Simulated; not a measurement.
System: brucite Mg(OH)₂ (model structure). Method: PBEsol (plane waves, PAW).

Run with plane-wave cutoff 500 eV, 12×12×6 k mesh (along the axes of the cell as run), gaussian smearing 0.02 eV, scalar-relativistic PAW data made under PBE.

Cell (relaxed at this level):

```yaml
crystal:
  lattice:
    - [1.57536, -2.72861, 0.00000]
    - [1.57536, 2.72861, 0.00000]
    - [0.00000, 0.00000, 4.57992]
  atoms:
    - { symbol: Mg, position: [0.00000, 0.00000, 0.00000] }
    - { symbol: H, position: [0.33333, 0.66667, 0.43935] }
    - { symbol: H, position: [0.66667, 0.33333, 0.56065] }
    - { symbol: O, position: [0.33333, 0.66667, 0.22670] }
    - { symbol: O, position: [0.66667, 0.33333, 0.77330] }
```

Q: What does this level give for the band gap?

A: 
- band gap = 4.37 eV (on the SCF k mesh)

Computed values are for the static lattice.

The result took very roughly 29 core-seconds.

A model structure was made by putting elements into a prototype or built by hand; here it ended with the formula and space group of a phase in our tables.

The program is a code for electronic structure.
